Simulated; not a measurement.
A thermal frame of Pd (fcc), cell Pd32, with the crystal as the starting point, held near 4 GPa [in the run: it stayed crystalline; mean temperature 296 K (target 300 K); density 11.64 g/cm³, volume +3 % from the start crystal's], from MD with PBE at 300 K. Method: PBE (plane waves, PAW).

```
Property                                           Value
-----------------  -------------------------------------
plane-wave cutoff                                 420 eV
k-points               2x2x2 mesh shifted by half a step
Fermi-Dirac width                               0.086 eV
spin               not polarised; no spin-orbit coupling
```

A check of the k-sampling: on the last frame of the same run a denser mesh moved the PBE forces by 0.024 eV/Å rms, the static pressure by -0.30 GPa and the free energy by -20 meV/atom.

```xyz
32
Lattice="7.8621 0.0000 0.0000 0.0000 7.8621 0.0000 0.0000 0.0000 7.8621" Properties=species:S:1:pos:R:3:forces:R:3 pbc="T T T"
Pd    0.0792   -0.3273   -0.0982   1.032   0.129   0.470
Pd    0.1719    1.6477    1.8715  -0.087   0.031  -0.315
Pd    2.0829   -0.2782    1.8402   0.005  -0.891   0.172
Pd    2.0993    1.6271   -0.1133   0.485  -0.202  -0.538
Pd    0.1496   -0.3470    3.8249   0.368   0.081   0.039
Pd    0.2033    1.6527    5.7575  -0.493  -0.103  -0.165
Pd    2.0963   -0.3649    5.7422   0.086   0.227   0.048
Pd    2.1743    1.6524    3.7949  -0.425  -0.409   0.512
Pd    0.2794    3.5596   -0.1497  -0.469   0.257   0.369
Pd    0.2257    5.5024    1.9351   0.327   0.577  -0.570
Pd    2.1780    3.4922    1.8971  -0.226   1.198  -0.685
Pd    2.1711    5.6212   -0.2096  -0.345  -0.580   0.623
Pd    0.1109    3.6023    3.7758   0.054  -0.133   0.465
Pd    0.1310    5.4793    5.8067   0.162   0.366  -0.337
Pd    2.0973    3.5577    5.6973   0.754   0.109   0.433
Pd    2.1914    5.5010    3.8460  -0.289   0.474  -0.282
Pd    4.0594   -0.3793   -0.0647   0.391   0.383  -0.359
Pd    4.0001    1.6065    1.8427   0.765   0.180  -0.469
Pd    6.0510   -0.2589    1.9813   0.100  -0.683  -1.307
Pd    5.9983    1.6121   -0.0899   0.166   0.146   0.017
Pd    4.0937   -0.3145    3.8210  -0.170  -0.482  -0.193
Pd    4.1647    1.5072    5.6696  -0.186   0.792   0.867
Pd    6.2049   -0.3326    5.8504  -0.932   0.075  -0.597
Pd    6.0205    1.6916    3.6243   0.212   0.335   1.418
Pd    4.1366    3.6591   -0.1840  -0.537  -0.474   0.265
Pd    4.1698    5.5430    1.8314  -0.834   0.368  -0.061
Pd    6.1220    3.6824    1.7612  -0.311  -0.746   0.214
Pd    6.1648    5.5982   -0.0202  -0.393  -0.026  -0.499
Pd    4.1280    3.6475    3.7486   0.265  -0.341   0.520
Pd    4.1941    5.6020    5.7656  -0.309   0.036   0.190
Pd    6.0292    3.5821    5.8351   0.291  -0.177  -0.545
Pd    6.0176    5.6302    3.8004   0.544  -0.517   0.298
```

* **free energy on this k-sampling (the code's own zero, frozen cores included)**: -223130.3 eV
* **static pressure (no kinetic part)**: 3.62 GPa
* **rms force component**: 0.482 eV/Å
* **largest force**: 1.48 eV/Å on atom 19
